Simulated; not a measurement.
Some atoms of an NVE trajectory of CoSi2 (fluorite type), cell Co32Si64, with the crystal as the starting point [in the run: it stayed crystalline; mean temperature 1511 K (target 1470 K); density 4.71 g/cm³, volume +5 % from the start crystal's]; time step 2.0 fs, velocity Verlet. All values below come from PBE (plane waves, PAW). On the run's last frame a denser k-mesh moved the forces by 0.036 eV/Å rms, the static pressure by 0.02 GPa and the free energy by 3 meV/atom, which is about how far such values are converged.

```json
[
 {"atom": "Co12", "mass (u)": "58.933", "x y z (Å)": "2.35531 2.68112 -0.50706", "v (Å/fs)": "-0.004768 0.004194 -0.003141", "F (eV/Å)": "2.4054 -0.5367 0.9544"},
 {"atom": "Si15", "mass (u)": "28.085", "x y z (Å)": "1.09525 1.61782 6.65661", "v (Å/fs)": "0.004276 0.007343 -0.007660", "F (eV/Å)": "0.6035 -0.0448 -1.2155"},
 {"atom": "Co22", "mass (u)": "58.933", "x y z (Å)": "-0.24133 3.01806 7.82270", "v (Å/fs)": "0.002057 -0.004382 -0.002225", "F (eV/Å)": "-0.6009 -0.8127 -0.7384"},
 {"atom": "Si27", "mass (u)": "28.085", "x y z (Å)": "0.83831 6.63621 0.98863", "v (Å/fs)": "-0.004282 -0.013955 -0.001530", "F (eV/Å)": "1.5487 1.4225 -0.1502"},
 {"atom": "Si32", "mass (u)": "28.085", "x y z (Å)": "4.23543 9.38238 3.86022", "v (Å/fs)": "-0.003031 -0.002518 0.006711", "F (eV/Å)": "-0.2215 1.2752 -0.8546"},
 {"atom": "Co84", "mass (u)": "58.933", "x y z (Å)": "8.13620 8.13102 0.02773", "v (Å/fs)": "-0.007180 0.009426 0.000907", "F (eV/Å)": "-1.2603 1.3811 -3.1195"}
]
```

Give their positions one step later.

x' = x + vΔt + FΔt²/(2m), with 1 eV/(Å·u) = 0.0096485 Å/fs².
```
atom              x' y' z' (Å)
----  ------------------------
Co12  2.34657 2.68934 -0.51303
Si15   1.10422 1.63248 6.64046
Co22  -0.23742 3.00903 7.81801
Si27   0.83081 6.60928 0.98546
Si32   4.22921 9.37822 3.87306
Co84   8.12143 8.15033 0.02852
```
